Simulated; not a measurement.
This concerns the formation energy of CoC6 (Amm2) from the elements. Reaction: Co (hcp) + 6 C (graphite) → CoC6 (Amm2). A negative value means that the right-hand side lies lower. The value is per atom of the solid.

CoC6 (Amm2), 7 atoms in the cell; this is a structure built by hand that this text hasn't matched to a measured one; spin state with PBE: net moment 1.0 μB a cell, k-point mesh 10×10×10 on the run's own vectors.
```xyz
7
Lattice="3.4910 0.0000 0.0000 0.0000 3.7417 2.1729 0.0000 -3.7417 2.1729" Properties=species:S:1:pos:R:3 pbc="T T T"
C      0.0000     0.0000     4.3277
C      0.0000    -1.2585     3.5824
C      0.0000    -1.2399     2.1310
C      0.0000    -2.4832     1.4095
C      0.0000     1.2399     2.1310
C      0.0000     0.0000     1.4171
Co     1.7455     0.0000     3.1853
```

Co (hcp, P6₃/mmc), 2 atoms in the cell; spin state with PBE: parallel moments, net moment 3.2 μB a cell, k-point mesh 30×30×16 on the run's own vectors. Conventional cell: a = 2.469 Å, b = 2.469 Å, c = 3.996 Å, α = 90.00°, β = 90.00°, γ = 120.00°.

C (graphite, P6₃/mmc), 4 atoms in the cell, k-point mesh 18×18×6 on the run's own vectors. Conventional cell: a = b = 2.465 Å, c = 6.742 Å, α = β = 90.00°, γ = 120.00°.

Plane-wave PAW calculations with the program, its default PAW set, cutoff 420 eV, 500 eV for r2SCAN. The structures are at rest with PBE+D3(BJ); other levels are single points on them. Neutral cells; Fermi-Dirac smearing of at most 0.10 eV in the solids, energies taken to zero width. The lattices are those relaxed with PBE+D3(BJ), so at other levels the solids can be strained, which adds to the spread. A dispersion term (D3(BJ), or D4 for r2SCAN) was computed beside these levels and is taken off wherever the name lacks it. Nuclei at rest; no vibrational terms. No structure search was made; lower ones may exist. No search over spin orders was made beyond those shown. The state moves with the level: Co (hcp) has a net moment of 3.5 μB with r2SCAN+D4 and 3.2 μB with PBE. Where moments are parallel, another order may lie lower.

What is the computed value (PBE+D3(BJ))?

0.44 eV/atom, for Co (hcp) + 6 C (graphite) → CoC6 (Amm2).

List the value at the remaining levels and say how far they part.


| Functional | value (eV/atom) | less PBE+D3(BJ) |
|---|---|---|
| PBE | 0.42 | -0.02 |
| r2SCAN+D4 | 0.43 | -0.01 |

The levels shown span 0.02 eV/atom, from PBE (0.42) to PBE+D3(BJ) (0.44).
